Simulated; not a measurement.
Response to strain in CaF2

The reference is CaF2 in the fluorite structure (space group Fm-3m, No. 225).

```
CELL_PARAMETERS angstrom
      0.00000     2.71018     2.71018
      2.71018     0.00000     2.71018
      2.71018     2.71018     0.00000
ATOMIC_POSITIONS crystal
  Ca 0.00000 0.00000 0.00000
  F  0.25000 0.25000 0.25000
  F  0.75000 0.75000 0.75000
```

Cartesian axes are those of the cell as printed.

Strains are applied to the cell and any free atomic positions relax; under biaxial strain the out-of-plane vector relaxes too.

The values are results of PBEsol (PAW; 420 eV plane waves; scalar-relativistic without spin-orbit coupling), earlier PAW set, not measurements.

Notes on the quantities. pressure: mean of the normal stresses, compression positive; band gap: an upper bound: an edge found on the path is not a true extremum; the base alone; energy relative to the base: free energy F.

```tsv
change	pressure	space group	band gap	energy relative to the base
base	-0.01 GPa	Fm-3m (No. 225)	7.25 eV	0 meV/atom
biaxial strain −1.45 %, plane normal [001], relaxed out of plane	1.88 GPa	I4/mmm (No. 139)	7.31 eV	+3.3 meV/atom
biaxial strain +0.62 %, plane normal [001], relaxed out of plane	-0.76 GPa	I4/mmm (No. 139)	7.15 eV	+0.6 meV/atom
biaxial strain +2.25 %, plane normal [001], relaxed out of plane	-2.62 GPa	I4/mmm (No. 139)	6.90 eV	+7.5 meV/atom
biaxial strain +0.49 %, plane normal [110], relaxed out of plane	-0.47 GPa	Immm (No. 71)	7.20 eV	+0.3 meV/atom
isotropic strain −0.92 %	?	Fm-3m (No. 225)	7.41 eV	?
uniaxial strain ε_yy = −1.31 %	1.17 GPa	I4/mmm (No. 139)	7.27 eV	+1.2 meV/atom
tensor shear ε_xz = −2.23 %	0.11 GPa	Immm (No. 71)	7.25 eV	+2.7 meV/atom
tensor shear ε_xy = −0.92 %	0.01 GPa	Immm (No. 71)	7.25 eV	+0.5 meV/atom
```

**Question.** Complete the table.

**Answer.** 
- isotropic strain −0.92 %, pressure: 2.54 GPa
- isotropic strain −0.92 %, energy relative to the base: +2.8 meV/atom

A biaxial case was relaxed in a doubled cell and then solved in the primitive one. Whether these cells are dynamically stable was not tested.
